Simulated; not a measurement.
**MoS2 under a change: biaxial strain −4.13 %, plane normal [001], relaxed out of plane**

Start from MoS₂ in the 3R-MoS2 type structure (space group R3m, No. 160; layered, stacked along the Cartesian z axis).

```
CELL_PARAMETERS angstrom
      1.58770     0.91666     6.19535
     -1.58770     0.91666     6.19535
      0.00000    -1.83332     6.19535
ATOMIC_POSITIONS crystal
  Mo 0.00000 0.00000 0.00000
  S  0.75029 0.75029 0.75029
  S  0.58300 0.58300 0.58300
```

Cartesian axes are those of the cell as printed.

Now apply this change: biaxial strain −4.13 %, plane normal [001], relaxed out of plane (Cartesian); in-plane vectors clamped, the third vector and the atoms free.

The values are results of r2SCAN+rVV10/PAW, no SOC, earlier PAW set, not measurements. Γ-centred 12×12×12 mesh, Fermi–Dirac width 0.05 eV.

- Volume per atom = 16.99 Å³ (base 18.03 Å³)
- Space group = R3m (No. 160) (base R3m (No. 160))
- Shortest interatomic distance = 2.377 Å (base 2.403 Å)
- Energy relative to the base (free energy F) = +60 meV/atom
- Pressure (mean of the normal stresses, compression positive) = 9.08 GPa (base 0.00 GPa)
- Band gap = 1.26 eV (base 1.02 eV)
- Gap character = indirect, T → Γ–S₀ (53 % along) (base indirect, T → k = (0.167, -1/2, -0.167) in the run's primitive reciprocal basis)
- Smallest direct gap = 2.30 eV (base 1.79 eV)
- Width of the top valence band = 1.49 eV (base 1.81 eV)
- Out-of-plane strain = +2.51 %
- Ratio −ε⊥/ε∥ = 0.61

Whether these cells are dynamically stable was not tested.
